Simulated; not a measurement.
The reference is AlAs in the zinc blende structure (space group F-43m, No. 216; a = 5.674 Å).

The other end (x = 1) is GaAs in the zinc blende structure (space group F-43m, No. 216): 22.66 Å³/atom, gap 0.42 eV.

Level of theory: PBEsol, no spin-orbit coupling, earlier PAW set.

For the base:

The band gap is 1.34 eV. The volume per atom is 22.84 Å³.

It is then changed as follows: Ga replaces 25.0 % of the Al, ordered in a cell of 8 atoms (starting symmetry P-4m2) and fully relaxed.

Tabulated Pauling electronegativity and covalent radius: Al 1.61, 1.21 Å; Ga 1.81, 1.22 Å.

Starting cell:

```
CELL_PARAMETERS angstrom
      0.00000    -2.83527    -2.83527
      0.00000    -2.83527     2.83527
    -11.34107     0.00000     0.00000
ATOMIC_POSITIONS crystal
  As 0.50000 0.00000 0.62500
  As 0.00000 0.50000 0.37500
  As 0.50000 0.00000 0.12500
  As 0.00000 0.50000 0.87500
  Al 0.00000 0.00000 0.00000
  Al 0.50000 0.50000 0.75000
  Al 0.00000 0.00000 0.50000
  Ga 0.50000 0.50000 0.25000
```

### Question
What happens to the band gap?

### Answer
The band gap hardly moves (1.34 eV against 1.33 eV).

### Question
What happens to the gap character?

### Answer
The gap character (in this cell's own zone, which can be folded) amounts to indirect, Γ → M.

### Question
What does the calculation give for the mean first-shell distances after the change?

### Answer
The mean first-shell distances is Al–As 2.456 Å (end compound 2.457 Å), Ga–As 2.455 Å (end compound 2.451 Å).

### Question
Estimate the effect on the volume per atom.

### Answer
The volume per atom decreases by 0.04 Å³ (22.84 Å³ → 22.80 Å³).

Each cell is one ordered arrangement of few atoms, which overstates ordering effects compared with a random alloy. No phonon test of stability was made. Labels are those of the standard path for the cell's own space group.
